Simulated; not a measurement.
Functionals compared on the (100) surface of rock-salt SrO in its 1x1 cell (cut with top plane O + Sr, bottom plane O + Sr), outermost plane spacing 2.60 Å in the ideal cut, in the program (plane waves, PAW). The structure was relaxed with PBE; the other rows are single points on it, each with its references at the same level. Cutoff 420 eV (500 eV for r2SCAN). Ionisation potential less electron affinity is the bulk band gap; PBE's edges come from a band calculation, the others move with the bulk's levels on the slab's mesh. HSE06 used the coarser mesh 4x4x1.

Set-up: 12 atoms, O6Sr6, 13.0 Å thick at the start; mesh 7x7x1; 0.025 eV smearing; dipole correction on; all atoms relaxed; start symmetry kept, larger cells not searched; no spin, no spin-orbit, no U. These notes are the PBE run's.

| functional | surface energy (J/m²) | ionisation potential (eV) | electron affinity (eV) | rough cost of the single point |
|---|---|---|---|---|
| PBE | 0.51 | 3.82 | 0.49 | – |
| LDA | 0.71 | 4.18 | 1.00 | roughly 30 core-seconds |
| PBEsol | 0.60 | 3.88 | 0.66 | roughly 30 core-seconds |
| RPBE | [?] | [?] | [?] | very roughly 30 core-seconds |
| r2SCAN | 0.64 | 3.97 | 0.17 | about 60 core-seconds (a rough figure) |
| HSE06 | 0.57 | 4.58 | -0.21 | very roughly 4 core-minutes |

Problem. Some entries are withheld; supply them.

Solution. 
- RPBE, surface energy (J/m²): 0.39
- RPBE, ionisation potential (eV): 3.67
- RPBE, electron affinity (eV): 0.22

The program is an electronic-structure code.
